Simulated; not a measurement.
# Thickness series in Li

The reference is Li in the bcc (W type) structure (space group Im-3m, No. 229; a = 3.4775 Å). Axes: x, y, z lie along the cube axes.

Free-standing slabs (1 atom(s) a layer) normal to [110] with 15 Å of vacuum; in-plane cell held at bulk.

Level of theory: r2SCAN/PAW, no spin-orbit coupling.

Notes on the quantities. excess energy per area of both faces: slab less bulk energy over the cell's area: twice a surface energy; uncertain by up to 0.1 J/m²; layer's space group: with vacuum.

```csv
change,excess energy per area of both faces,layer's space group,thickness between the outermost nuclei,shortest interatomic distance
base,–,–,–,3.012 Å
1 layer,–,Cmmm (No. 65),–,3.012 Å
2 layers,1.02 J/m²,Cmme (No. 67),2.30 Å,2.887 Å
3 layers,1.01 J/m²,Cmmm (No. 65),4.70 Å,2.922 Å
4 layers,1.0 J/m²,Cmme (No. 67),7.13 Å,2.928 Å
5 layers,1.0 J/m²,Cmmm (No. 65),9.58 Å,2.921 Å
6 layers,1.0 J/m²,Cmme (No. 67),12.04 Å,2.915 Å
7 layers,1.0 J/m²,Cmmm (No. 65),14.47 Å,2.914 Å
```

The excess energy carries the mismatch between the slab's and the bulk's meshes. Whether these cells are dynamically stable was not tested.
